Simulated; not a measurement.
A structure of Ti(C,O) alloy cell Ti2CO (rock salt start) off equilibrium:

```
CELL_PARAMETERS angstrom
      0.00548     4.32173     4.32839
      4.32173     0.00548     4.32839
      4.32721     4.32721     0.00000
ATOMIC_POSITIONS crystal
  Ti 0.99153 0.99153 0.00847
  Ti 0.00847 0.00847 0.49153
  Ti 0.00000 0.50000 0.02070
  Ti 0.00000 0.50000 0.49551
  Ti 0.50000 0.00000 0.00449
  Ti 0.50000 0.00000 0.47930
  Ti 0.49153 0.49153 0.00847
  Ti 0.50847 0.50847 0.49153
  C  0.25000 0.25000 0.25000
  O  0.25000 0.25000 0.75000
  C  0.25000 0.75000 0.25000
  O  0.25000 0.75000 0.75000
  O  0.75000 0.25000 0.25000
  C  0.75000 0.25000 0.75000
  C  0.75000 0.75000 0.25000
  O  0.75000 0.75000 0.75000
```

Computed with PBE (plane waves to 420 eV, PAW). No spin–orbit coupling; the runs are not spin-polarised. Its k-point mesh 5×5×5, Fermi–Dirac width 0.05 eV.

Question: What forces act on the atoms (eV/Å, in the order given), and what is the pressure?

Answer: 
| atom | Fx | Fy | Fz |
|---|---|---|---|
| Ti1 | 0.000 | 0.000 | -0.398 |
| Ti2 | 0.000 | 0.000 | 0.398 |
| Ti3 | 0.233 | 0.233 | 0.000 |
| Ti4 | -0.357 | -0.357 | 0.000 |
| Ti5 | 0.357 | 0.357 | 0.000 |
| Ti6 | -0.233 | -0.233 | 0.000 |
| Ti7 | 0.000 | 0.000 | -0.398 |
| Ti8 | 0.000 | 0.000 | 0.398 |
| C9 | 0.000 | 0.000 | 0.000 |
| O10 | 0.000 | 0.000 | 0.000 |
| C11 | 0.000 | 0.000 | 0.000 |
| O12 | 0.000 | 0.000 | 0.000 |
| O13 | 0.000 | 0.000 | 0.000 |
| C14 | 0.000 | 0.000 | 0.000 |
| C15 | 0.000 | 0.000 | 0.000 |
| O16 | 0.000 | 0.000 | 0.000 |

Pressure: -1.98 GPa.
